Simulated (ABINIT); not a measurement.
## Short convergence ladders for Pb (Fm-3m, 1 atom in the cell)

```
CELL_PARAMETERS angstrom
      0.00000     2.46758     2.46758
      2.46758     0.00000     2.46758
      2.46758     2.46758     0.00000
ATOMIC_POSITIONS crystal
  Pb 0.00000 0.00000 0.00000
```

Base method: PBE, norm-conserving pseudopotentials (PseudoDojo nc-sr-05 PBE standard) (plane waves; ABINIT 10.0.3).

Base settings: pseudos = [Pb.upf]; ecut = 844 eV; ixc = 11; occopt = 7; tsmear = 0.1 eV; ngkpt = 8 8 8; nshiftk = 1; shiftk = 0 0 0; potentials = PseudoDojo nc-sr-05 PBE standard; nband = 12.

**The width of Fermi-Dirac smearing**

In this ladder: occopt = 3; ngkpt = 13 13 13.

Narrow widths need finer meshes than wide ones, so the last steps can hold mesh noise.

Only quantities that move along the ladder and can be compared are tabulated; pressure and forces are left out, as mesh noise rules them at narrow widths.

| tsmear | free energy less the last step's (meV/atom) |
|---|---|
| 1 eV | -894.54 |
| 0.5 eV | -215.02 |
| 0.3 eV | -75.42 |
| 0.2 eV | -32.68 |
| 0.1 eV | -6.93 |
| 0.05 eV | 0.00 |

Widest tsmear that holds the free energy within 5 meV/atom: not settled: the last two steps still differ by 6.9 meV/atom, over half the tolerance, so the ladder does not show it.

**The width of Methfessel-Paxton smearing**

In this ladder: occopt = 6; ngkpt = 13 13 13.

Narrow widths need finer meshes than wide ones, so the last steps can hold mesh noise.

Only quantities that move along the ladder and can be compared are tabulated; pressure and forces are left out, as mesh noise rules them at narrow widths.

```tsv
tsmear	free energy less the last step's (meV/atom)
1 eV	-0.02
0.5 eV	-0.67
0.3 eV	-0.77
0.2 eV	-0.18
0.1 eV	0.23
0.05 eV	0.00
```

Widest tsmear that holds the free energy within 0.5 meV/atom of the last step, with all finer ones: 0.2 eV; the step before is off by 0.77 meV/atom.

**The setting tolerance**

The mesh stays at the base's, so the ladder's end is converged at best in this setting alone.

Only quantities that move along the ladder and can be compared are tabulated.

| toldfe | pressure (GPa) |
|---|---|
| 0.0001 Ha | 2.07 |
| 1e-05 Ha | 2.92 |
| 1e-06 Ha | 2.97 |
| 1e-07 Ha | 2.97 |
| 1e-08 Ha | 2.97 |
| 1e-09 Ha | 2.97 |
| 1e-10 Ha | 2.97 |

Coarsest toldfe that holds the pressure within 0.2 GPa of the last step, with all finer ones: 1e-05 Ha; the step before is off by 0.90 GPa.

On the base run: the starting cell has typed, rounded lattice constants, without a prior relaxation at this level. Its lattice was rescaled by up to half a per cent.

Left out of this page: 9 runs of the series outside the window shown, repeating another row's setting, or not comparable.
